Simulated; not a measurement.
**C on the 1x1 (111) surface of rock-salt TiN (cut with top plane N), one in a 1x1 cell, started at the site 'top N'**

Host crystal: rock-salt TiN, a metal or without a clear band gap (PBE).

The numbers are results of PBE (plane waves to 420 eV, PAW), not measurements.

Model: 8-atom slab, 6.9 Å thick at the start under the adsorbate (thin: gaps and levels are the slab's own), 10x10x1 mesh, Fermi-Dirac 0.1 eV, dipole correction, 3 atoms held, the rest relaxed; symmetry of the start imposed; spin-polarised, no spin-orbit, no U, no dispersion correction. The starting moment vanished. At the end it is bonded to N. In PBE it is, or lies within 0.03 eV of, the lowest of the starts that converged.

The energy of the end state, in which the adsorbate paired with a surface N atom, against an atom of graphite comes out as 1.98 eV, the work function of the top face is 7.11 eV and the change of the step from the bottom to the top vacuum level, against the clean slab comes out as 0.13 eV. The energy released by relaxation is 2.32 eV, the height of the binding atom over the mean of the host atoms within 0.3 Å of the top one is 121.0 pm and the magnetic moment of the cell is 0.00 μB. The largest move of a host atom is 0.30 Å and the cost comes out as roughly 5 core-minutes.

A negative adsorption energy means that the adsorbate is more stable on the surface than in its reference.
